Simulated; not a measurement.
# A computed series for AlP: alloy series

Base system: AlP in the zinc blende structure (space group F-43m, No. 216).

```
AlP
1.0
    0.00000     2.73931     2.73931
    2.73931     0.00000     2.73931
    2.73931     2.73931     0.00000
P Al
1 1
Direct
  0.25000   0.25000   0.25000
  0.00000   0.00000   0.00000
```

The other end (x = 1) is BP in the zinc blende structure (space group F-43m, No. 216): 11.67 Å³/atom, gap 1.41 eV.

B replaces a fraction x of Al; each row is one arrangement (x, atoms in the cell, starting space group or random), fully relaxed.

Computed with r2SCAN (plane waves to 500 eV, PAW, without spin-orbit coupling).

```json
[
 {"B fraction x": "0", "volume per atom (Å³/atom)": "20.555"},
 {"B fraction x": "0.25 (Amm2, 8 atoms)", "volume per atom (Å³/atom)": "18.272"},
 {"B fraction x": "0.333 (P3m1, 6 atoms)", "volume per atom (Å³/atom)": "17.633"},
 {"B fraction x": "0.5 (Pmn2_1, 8 atoms)", "volume per atom (Å³/atom)": "15.736"},
 {"B fraction x": "0.5 (I-42d, 8 atoms)", "volume per atom (Å³/atom)": "15.699"},
 {"B fraction x": "0.5 (R3m, 4 atoms)", "volume per atom (Å³/atom)": "16.047"},
 {"B fraction x": "0.667 (I-4m2, 6 atoms)", "volume per atom (Å³/atom)": "?"},
 {"B fraction x": "0.75 (P-43m, 8 atoms)", "volume per atom (Å³/atom)": "13.851"},
 {"B fraction x": "1", "volume per atom (Å³/atom)": "11.670"}
]
```

Task: Fit V(x) = (1 − x) V(0) + x V(1) − b x(1 − x) with the ends held (b = 0 is Vegard's rule) to the rows shown and predict the withheld row.

Result: Least squares on the printed values gives b = 0.73 Å³/atom, against 14.629 Å³/atom from the straight line alone (largest residual 0.230 Å³/atom); this predicts 14.466 Å³/atom, and the run gives 14.365 Å³/atom, 0.101 lower.

Each cell is one ordered arrangement of few atoms, which overstates ordering effects compared with a random alloy. Whether these cells are dynamically stable was not tested.

The program is an electronic-structure code.
